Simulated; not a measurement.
# ZnInGaO4: response to strain

Base system: ZnInGaO$_{4}$ (space group R3m, No. 160), an ordered model with Ga and Zn on separate sites. In the real crystal they share sites at random.

```yaml
crystal:
  lattice:
    - [1.65551, 0.95581, 8.58742]
    - [-1.65551, 0.95581, 8.58742]
    - [0.00000, -1.91161, 8.58742]
  atoms:
    - { symbol: In, position: [0.99693, 0.99693, 0.99693] }
    - { symbol: Ga, position: [0.21290, 0.21290, 0.21290] }
    - { symbol: Zn, position: [0.78126, 0.78126, 0.78126] }
    - { symbol: O, position: [0.13652, 0.13652, 0.13652] }
    - { symbol: O, position: [0.87896, 0.87896, 0.87896] }
    - { symbol: O, position: [0.28862, 0.28862, 0.28862] }
    - { symbol: O, position: [0.70480, 0.70480, 0.70480] }
```

Cartesian axes are those of the cell as printed.

Strains are applied to the cell and any free atomic positions relax; under biaxial strain the out-of-plane vector relaxes too.

Method: r2SCAN, no spin-orbit coupling, earlier PAW set.

Notes on the quantities. pressure: mean of the normal stresses, compression positive.

```csv
change,band gap,gap character,shortest interatomic distance,pressure
base,1.77 eV,direct at Γ,1.912 Å,0.00 GPa
"biaxial strain −0.54 %, plane normal [001], relaxed out of plane",1.77 eV,direct at Γ,1.901 Å,1.06 GPa
"biaxial strain +4.09 %, plane normal [001], relaxed out of plane",1.55 eV,"indirect, valence-band maximum away from Γ → Γ",1.904 Å,-6.22 GPa
isotropic strain +2.22 %,1.52 eV,direct at Γ,1.954 Å,-10.23 GPa
uniaxial strain ε_yy = +1.02 %,1.73 eV,direct at Γ,1.920 Å,-1.80 GPa
tensor shear ε_xz = +1.54 %,1.75 eV,direct at Γ,1.911 Å,-0.03 GPa
```

No phonon test of stability was made. Labels are those of the standard path for the cell's own space group.
